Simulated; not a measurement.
Starting structure for the (113) surface of silicon, 1 pair of surface atoms bonded, H on all but both atoms of one pair (paired Si at depth 0.0 Å) (bottom of the slab: built like the top, H on every dangling bond, free).

```yaml
crystal:
  lattice:
    - [7.73575, 0.00000, 0.00000]
    - [1.93394, 6.41414, 0.00000]
    - [0.00000, 0.00000, 32.00000]
  atoms:
    - { symbol: Si, position: [0.10077, 0.00000, 0.29507] }
    - { symbol: Si, position: [0.39923, 0.00000, 0.29507] }
    - { symbol: Si, position: [0.40909, 0.36364, 0.30795] }
    - { symbol: Si, position: [0.90909, 0.36364, 0.30795] }
    - { symbol: Si, position: [0.13636, 0.45455, 0.34661] }
    - { symbol: Si, position: [0.63636, 0.45455, 0.34661] }
    - { symbol: Si, position: [0.54545, 0.81818, 0.35949] }
    - { symbol: Si, position: [0.04545, 0.81818, 0.35949] }
    - { symbol: Si, position: [0.27273, 0.90909, 0.39814] }
    - { symbol: Si, position: [0.77273, 0.90909, 0.39814] }
    - { symbol: Si, position: [0.68182, 0.27273, 0.41103] }
    - { symbol: Si, position: [0.18182, 0.27273, 0.41103] }
    - { symbol: Si, position: [0.40909, 0.36364, 0.44968] }
    - { symbol: Si, position: [0.90909, 0.36364, 0.44968] }
    - { symbol: Si, position: [0.81818, 0.72727, 0.46257] }
    - { symbol: Si, position: [0.31818, 0.72727, 0.46257] }
    - { symbol: Si, position: [0.54545, 0.81818, 0.50123] }
    - { symbol: Si, position: [0.04545, 0.81818, 0.50123] }
    - { symbol: Si, position: [0.95455, 0.18182, 0.51411] }
    - { symbol: Si, position: [0.45455, 0.18182, 0.51411] }
    - { symbol: Si, position: [0.68182, 0.27273, 0.55276] }
    - { symbol: Si, position: [0.18182, 0.27273, 0.55276] }
    - { symbol: Si, position: [0.09091, 0.63636, 0.56565] }
    - { symbol: Si, position: [0.59091, 0.63636, 0.56565] }
    - { symbol: Si, position: [0.81818, 0.72727, 0.60430] }
    - { symbol: Si, position: [0.31818, 0.72727, 0.60430] }
    - { symbol: Si, position: [0.22727, 0.09091, 0.61719] }
    - { symbol: Si, position: [0.72727, 0.09091, 0.61719] }
    - { symbol: Si, position: [0.95455, 0.18182, 0.65584] }
    - { symbol: Si, position: [0.45455, 0.18182, 0.65584] }
    - { symbol: Si, position: [0.36364, 0.54545, 0.66873] }
    - { symbol: Si, position: [0.86364, 0.54545, 0.66873] }
    - { symbol: Si, position: [0.09091, 0.63636, 0.70738] }
    - { symbol: Si, position: [0.59091, 0.63636, 0.70738] }
    - { symbol: Si, position: [0.39923, 0.00000, 0.72964] }
    - { symbol: Si, position: [0.10077, 0.00000, 0.71089] }
    - { symbol: H, position: [0.06183, 0.93987, 0.25236] }
    - { symbol: H, position: [0.46823, 0.93987, 0.25236] }
    - { symbol: H, position: [0.38069, 0.47724, 0.26769] }
    - { symbol: H, position: [0.88069, 0.47724, 0.26769] }
    - { symbol: H, position: [0.11931, 0.52276, 0.74764] }
    - { symbol: H, position: [0.61931, 0.52276, 0.74764] }
```

Method: PBE (plane waves to 420 eV, PAW).

Set-up: 42 atoms, 15.8 Å thick at the start with caps and adatoms; mesh 4x5x1; 0.025 eV smearing; dipole correction on; 4 atoms held, the rest relaxed; no symmetry held; no spin, no spin-orbit, no U. Held atoms (counted from 1): 17, 18, 19, 20.

Question: Which atoms move most when this structure relaxes, how far, and what energy is gained?

Answer: the energy falls by 1.42 eV. In PBE it is, or lies within 0.01 eV a 1x1 cell of, the lowest of the 2 structures of its composition computed so far; subsurface sites and larger cells were not tried. Moves over a fifth of the largest (Å, atoms counted from 1):

```csv
atom,Δx,Δy,Δz
Si36,0.31,-0.22,-0.26
H37,-0.20,-0.16,0.25
Si35,0.23,0.00,-0.27
H38,0.13,-0.16,0.20
H41,0.15,0.09,0.06
Si1,-0.07,0.06,0.14
Si2,0.04,0.03,0.13
Si31,0.03,-0.12,-0.05
Si30,-0.07,-0.11,0.01
Si32,0.01,0.10,0.08
Si5,0.01,0.09,0.06
Si29,0.06,0.09,0.00
H39,-0.09,-0.06,-0.02
Si27,0.00,0.02,-0.10
Si33,0.10,-0.01,-0.01
Si3,-0.08,-0.05,0.02
Si6,-0.01,-0.07,-0.06
```

Path of the relaxation:

```tsv
step	E − E_final (eV)	largest force component (eV/Å)
1	1.423	1.828
2	0.335	0.688
3	0.054	0.214
4	0.005	0.126
5	0.000	0.023
6	0.000	0.023
```
